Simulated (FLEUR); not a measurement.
Equation of state of diamond-structure C (space group 227): energy against volume (FLEUR, LDA)

```
CELL_PARAMETERS angstrom
      0.00000     1.71413     1.71413
      1.71413     0.00000     1.71413
      1.71413     1.71413     0.00000
ATOMIC_POSITIONS crystal
  C  0.50000 0.50000 0.50000
  C  0.75000 0.75000 0.75000
```

Method: FLEUR with LDA (Vosko-Wilk-Nusair), all-electron FLAPW (FLEUR), scalar-relativistic valence. Settings: Kmax = 5.24 1/bohr; GmaxXC = 15.7 1/bohr; xcFunctional = vwn; jspins = 1; l_soc = F; mode = hist; fermiSmearingEnergy = 0.00036749 Htr; mesh (inpgen div1-3) = 16 16 16; inpgen gamma flag = true; Gmax = 15.7 1/bohr; numbands = 0; maxIterBroyd = 25; imix = Anderson; alpha = 0.05; precondParam = 0; minDistance = 1e-05 me/bohr^3. The cell above is the first row's. The rows scale it uniformly. In all rows fractional positions and the k mesh are held. E is the free energy at the stated smearing, counted from the lowest row.

| V (Å^3/atom) | E (meV/atom) |
|---|---|
| 5.037 | ? |
| 5.146 | 39.77 |
| 5.256 | 18.90 |
| 5.365 | 5.82 |
| 5.475 | 0.00 |
| 5.584 | 0.78 |
| 5.694 | 7.64 |
| 5.803 | 20.02 |
| 5.912 | 37.25 |

**Question.** Using the third-order Birch-Murnaghan form, a cubic in V^(-2/3), estimate the missing E at V = 5.037 from the other rows, showing the fit.

**Answer.** With u = V^(-2/3) - 0.320, the rows have u = 0.015496, 0.010798, 0.006302, 0.001917, -0.002286, -0.006391, -0.010331, -0.014149. Least squares gives E = -0.406 - 118.72·u + 177600·u² - 160880·u³. Residuals (row less fit): -0.032, 0.083, -0.039, -0.018, -0.015, -0.009, 0.067, -0.034; standard error 0.063 (degrees of freedom: 4). Its minimum lies at u = 0.000334, so V0 = (0.320334)^(-3/2) = 5.516. There d²E/du² = 354900 and d³E/du³ = -965300, so B0 = (4/9) × 5.516^(-7/3) × 354900 × 0.160218 = 470 GPa (the last factor turns the table's units into GPa), and B0' = 4 + (2/3) × 0.320334 × (-965300)/354900 = 3.4. At the withheld row, u = 0.020318, so E = -0.406 - 118.72 × 0.020318 + 177600 × 0.020318² - 160880 × 0.020318³ = 69.149 meV/atom. The calculation gives 69.51 meV/atom, 0.361 meV/atom above the prediction (0.5 % of the range of E in the table). The row lies outside the fitted rows, so this is an extrapolation. From the scatter of the fitted rows alone, a prediction at this place has a standard error of 0.185 meV/atom, so the miss is 2.0 times that.

Carrying the step between the two nearest rows on in a straight line would have given 60.45, off by 9.06; series whose last step already gives the withheld value aren't shown. The scan was laid around a cell of about the measured size, scaled by a guess for this functional. The runs keep the symmetry of the cell, so they don't test it for distortions. Values depend on the basis (sphere radii, cutoffs, local orbitals), which need not be converged. Cutoffs and mesh are single choices, not tested for convergence of this quantity. Series with a scatter that would blur these digits, or in which a gap closes, are not shown. Nor are scans whose minimum lies at an end fitted in this form.
